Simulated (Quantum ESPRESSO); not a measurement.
Quantum ESPRESSO run on AgCl (Fm-3m, 2 atoms in the cell): dielectric-response calculation.

Method of the run: PBE, GBRV 1.5 ultrasoft (PBE) pseudopotentials (plane waves; Quantum ESPRESSO 7.5).

```
AgCl
1.0
   -2.76112     0.00000     2.76112
    0.00000     2.76112     2.76112
   -2.76112     2.76112     0.00000
Ag Cl
1 1
Direct
  0.00000   0.00000   0.00000
  0.50000   0.50000   0.50000
```

Reference input (self-consistent single point, DFT, PBE, plane waves, GBRV 1.5 ultrasoft (PBE) pseudopotentials): ecutwfc = 40 Ry; ecutrho = 320 Ry; occupations = smearing; smearing = fd; degauss = 0.00147 Ry; potentials = {Ag: ag_pbe_v1.4.uspp.F.UPF, Cl: cl_pbe_v1.4.uspp.F.UPF}; K_POINTS = automatic 8 8 8 0 0 0; conv_thr = 1e-09 Ry; mixing_beta = 0.3. This run's input differs from it in these lines:

```diff
@@ -13,7 +13,6 @@
   ntyp = 2,
-  ecutwfc = 40,
-  ecutrho = 320,
-  occupations = 'smearing',
-  smearing = 'fd',
-  degauss = 0.00147,
+  ecutwfc = 52,
+  ecutrho = 416,
+  occupations = 'fixed',
+  nbnd = 19,
 /
```

Step 2 (ph.x):

```fortran
phonons at the zone centre
&INPUTPH
  prefix = 'agcl',
  outdir = './tmp/',
  tr2_ph = 1.0d-14,
  trans = .false.,
  epsil = .true.,
  zeu = .true.,
/
0.0 0.0 0.0
```

The program printed (abridged):

Output of step 1:

```
     Self-consistent Calculation

     iteration #  1     ecut=    52.00 Ry     beta= 0.30

     negative rho (up, down):  1.551E-02 0.000E+00

     total energy              =    -328.82864673 Ry
     estimated scf accuracy    <       0.70992721 Ry

     iteration #  2     ecut=    52.00 Ry     beta= 0.30

     negative rho (up, down):  1.523E-02 0.000E+00

     total energy              =    -328.97693209 Ry
     estimated scf accuracy    <       0.00525420 Ry

     iteration #  3     ecut=    52.00 Ry     beta= 0.30

     negative rho (up, down):  1.473E-02 0.000E+00

     total energy              =    -328.97665913 Ry
     estimated scf accuracy    <       0.00223076 Ry

   [... 6 blocks of this kind left out ...]

     iteration # 10     ecut=    52.00 Ry     beta= 0.30

     negative rho (up, down):  1.471E-02 0.000E+00

     total energy              =    -328.97685538 Ry
     estimated scf accuracy    <          1.5E-09 Ry

     iteration # 11     ecut=    52.00 Ry     beta= 0.30

     negative rho (up, down):  1.471E-02 0.000E+00
     End of self-consistent calculation

     highest occupied, lowest unoccupied level (ev):     8.3459    9.2514

!    total energy              =    -328.97685539 Ry
     estimated scf accuracy    <          2.8E-10 Ry

     convergence has been achieved in  11 iterations

     negative rho (up, down):  1.471E-02 0.000E+00

     Forces acting on atoms (cartesian axes, Ry/au):

     atom    1 type  1   force =    -0.00000000   -0.00000000    0.00000000
     atom    2 type  2   force =     0.00000000    0.00000000    0.00000000

     Total force =     0.000000     Total SCF correction =     0.000000

     negative rho (up, down):  1.471E-02 0.000E+00
          total   stress  (Ry/bohr**3)                   (kbar)     P=       22.99
   0.00015628  -0.00000000  -0.00000000           22.99       -0.00       -0.00
  -0.00000000   0.00015628   0.00000000           -0.00       22.99        0.00
  -0.00000000   0.00000000   0.00015628           -0.00        0.00       22.99

   JOB DONE.
```

Output of step 2:

```
     Reading xml data from directory:

     ./tmp/agcl.save/

     G-vector sticks info
     --------------------
     sticks:   dense  smooth     PW     G-vecs:    dense   smooth      PW
     Sum        1555     769    241                40821    14331    2421

     negative rho (up, down):  1.471E-02 0.000E+00
     Reading collected, re-writing distributed wavefunctions in ./tmp/

     Number and degeneracy of irreps per q-point
       N         xq(1)         xq(2)         xq(3)   N irreps
       1   0.000000000   0.000000000   0.000000000       2
        3   3

     Calculation of q =    0.0000000   0.0000000   0.0000000

     phonons at the zone centre

     bravais-lattice index     =            2
     lattice parameter (alat)  =      10.4355  a.u.
     unit-cell volume          =     284.1089 (a.u.)^3
     number of atoms/cell      =            2
     number of atomic types    =            2
     kinetic-energy cut-off    =      52.0000  Ry
     charge density cut-off    =     416.0000  Ry
     convergence threshold     =      1.0E-14
     beta                      =       0.7000
     number of iterations used =            4
     Exchange-correlation= PBE
                           (   1   4   3   4   0   0   0)

     crystal axes: (cart. coord. in units of alat)
               a(1) = ( -0.5000  0.0000  0.5000 )
               a(2) = (  0.0000  0.5000  0.5000 )
               a(3) = ( -0.5000  0.5000  0.0000 )

     reciprocal axes: (cart. coord. in units 2 pi/alat)
               b(1) = ( -1.0000 -1.0000  1.0000 )
               b(2) = (  1.0000  1.0000  1.0000 )
               b(3) = ( -1.0000  1.0000 -1.0000 )

     Atoms inside the unit cell:

     Cartesian axes

     site n.  atom      mass           positions (alat units)
        1  Ag    107.8682   tau(    1) = (    0.00000    0.00000    0.00000  )
        2  Cl     35.4500   tau(    2) = (   -0.50000    0.50000    0.50000  )

     49 Sym.Ops. (with q -> -q+G )

     G cutoff = 1147.5284  (  40821 G-vectors)     FFT grid: ( 48, 48, 48)
     number of k points=    29
                       cart. coord. in units 2pi/alat
        k(    1) = (   0.0000000   0.0000000   0.0000000), wk =   0.0039062
        k(    2) = (  -0.1250000   0.1250000  -0.1250000), wk =   0.0312500
        k(    3) = (  -0.2500000   0.2500000  -0.2500000), wk =   0.0312500
   [... 26 lines left out ...]

     ./ag_pbe_v1.4.uspp.F.UPF
     Pseudo is Ultrasoft + core correction, Zval = 19.0
     Using radial grid of  887 points,  6 beta functions with:
     Q(r) pseudized with  6 coefficients,  rinner =    1.300   1.300   1.300
                                                       1.300   1.300

     ./cl_pbe_v1.4.uspp.F.UPF
     Pseudo is Ultrasoft + core correction, Zval =  7.0
     Using radial grid of  909 points,  6 beta functions with:
     Q(r) pseudized with  8 coefficients,  rinner =    1.300   1.300   1.300
                                                       1.300   1.300

     Mode symmetry, O_h (m-3m)  point group:

     Electric field:
     Dielectric constant
     Born effective charges as d Force / d E

     Atomic displacements:
     There are    2 irreducible representations

     Representation     1      3 modes -  To be done

     Representation     2      3 modes -  To be done

     Electric Fields Calculation

      iter #   1   av.it.:   8.2
      thresh= 1.000E-02 alpha_mix =  0.700 |ddv_scf|^2 =  2.467E-08

      iter #   2   av.it.:  16.6
      thresh= 1.571E-05 alpha_mix =  0.700 |ddv_scf|^2 =  3.025E-09

   [... 3 blocks of this kind left out ...]

      iter #   6   av.it.:  17.0
      thresh= 2.139E-08 alpha_mix =  0.700 |ddv_scf|^2 =  8.323E-16

     End of electric fields calculation

          Dielectric constant in cartesian axis

          (       5.129454954      -0.000000000      -0.000000000 )
          (      -0.000000000       5.129454954       0.000000000 )
          (      -0.000000000       0.000000000       5.129454954 )

          Effective charges (d Force / dE) in cartesian axis without acoustic sum rule applied (asr)

           atom    1  Ag    Mean Z*:        1.42959
      Ex  (        1.42959        0.00000        0.00000 )
      Ey  (        0.00000        1.42959       -0.00000 )
      Ez  (        0.00000       -0.00000        1.42959 )
           atom    2  Cl    Mean Z*:       -1.43488
      Ex  (       -1.43488       -0.00000       -0.00000 )
      Ey  (       -0.00000       -1.43488        0.00000 )
      Ez  (       -0.00000        0.00000       -1.43488 )

          Effective charges Sum: Mean:       -0.00530
             -0.00530        0.00000        0.00000
              0.00000       -0.00530       -0.00000
              0.00000       -0.00000       -0.00530

          Effective charges (d Force / dE) in cartesian axis with asr applied:
           atom    1  Ag    Mean Z*:        1.43223
      E*x (        1.43223        0.00000        0.00000 )
      E*y (        0.00000        1.43223       -0.00000 )
      E*z (        0.00000       -0.00000        1.43223 )
           atom    2  Cl    Mean Z*:       -1.43223
      E*x (       -1.43223       -0.00000       -0.00000 )
      E*y (       -0.00000       -1.43223        0.00000 )
      E*z (       -0.00000        0.00000       -1.43223 )
   JOB DONE.
```

The run converged in 11 iterations. 

Summary of the result:
Free energy E − TS: -4475.9581 eV
Top of the valence band (on the code's own zero): 8.35 eV
Gap on the k-point mesh: 0.91 eV
Pressure: 2.30 GPa
ε∞ at this k-point mesh, which may be far from converged in small-gap cells (xx, yy, zz): 5.13, 5.13, 5.13
Born charges at this mesh (mean of the diagonal, e): Ag 1.43, Cl -1.43

The starting cell has typed, rounded lattice constants, without a prior relaxation at this level. Its lattice was rescaled by up to half a per cent.
